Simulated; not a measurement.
TiAl3, point defects

Take a 20-atom supercell of TiAl3 (space group I4/mmm, No. 139) at its relaxed geometry as the base.

```
CELL_PARAMETERS angstrom
     -5.72429     1.90810     4.27565
      5.72429    -1.90810     4.27565
      1.90810     5.72429    -4.27565
ATOMIC_POSITIONS crystal
  Al 0.50000 0.50000 0.00000
  Al 0.30000 0.90000 0.20000
  Al 0.90000 0.70000 0.60000
  Al 0.10000 0.30000 0.40000
  Al 0.70000 0.10000 0.80000
  Al 0.45000 0.35000 0.30000
  Al 0.25000 0.75000 0.50000
  Al 0.85000 0.55000 0.90000
  Al 0.05000 0.15000 0.70000
  Al 0.65000 0.95000 0.10000
  Al 0.15000 0.45000 0.10000
  Al 0.95000 0.85000 0.30000
  Al 0.55000 0.65000 0.70000
  Al 0.75000 0.25000 0.50000
  Al 0.35000 0.05000 0.90000
  Ti 0.00000 0.00000 0.00000
  Ti 0.80000 0.40000 0.20000
  Ti 0.40000 0.20000 0.60000
  Ti 0.60000 0.80000 0.40000
  Ti 0.20000 0.60000 0.80000
```

One neutral defect a cell, atoms relaxed at fixed cell. Of the two inequivalent Al sites, the one at 0.5 0.5 0 (Wyckoff b) is emptied or substituted.

Computed with PBEsol, scalar-relativistic without spin-orbit coupling.

| change | largest displacement of a host atom from its site in the perfect cell | energy gained by relaxation | pressure |
|---|---|---|---|
| perfect supercell | – | – | 0.0 GPa |
| Ti interstitial (started 1.91 Å from the nearest host atom) | 2.72 Å | – | 9.1 GPa |
| Ti vacancy, symmetric start | 0.15 Å | 0.22 eV | -1.0 GPa |
| B on a Al site, symmetric start | 0.22 Å | 0.54 eV | -3.4 GPa |
| Al vacancy, symmetric start | 0.05 Å | 0.04 eV | -0.8 GPa |

With the Ti interstitial, host atoms left their sites during relaxation, so that row describes a strongly rearranged cell and not a simple interstitial in an intact lattice. The cell is small, so the values are those of an ordered compound at a high defect concentration; dilute-limit values will differ. Defects with a symmetric start kept the site's symmetry and may sit on a saddle; the others started slightly shaken. All final runs are without spin polarisation.
